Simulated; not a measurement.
# Response to strain in CdS

Consider CdS in the zinc blende structure (space group F-43m, No. 216; a = 5.9267 Å). Axes: x, y, z lie along the cube axes.

Strains are applied to the cell and any free atomic positions relax.

Calculations: PBE (PAW; 420 eV plane waves; without spin-orbit coupling).

Candidates:
(a) uniaxial strain ε_zz = +2.50 %
(b) uniaxial strain ε_zz = +1.00 %
(c) uniaxial strain ε_zz = +3.00 %

Notes on the quantities. energy relative to the base: free energy F.

Order them by energy relative to the base, highest first.

(c) uniaxial strain ε_zz = +3.00 % (+4.8 meV/atom), (a) uniaxial strain ε_zz = +2.50 % (+3.3 meV/atom), (b) uniaxial strain ε_zz = +1.00 % (+0.5 meV/atom)

Whether these cells are dynamically stable was not tested.
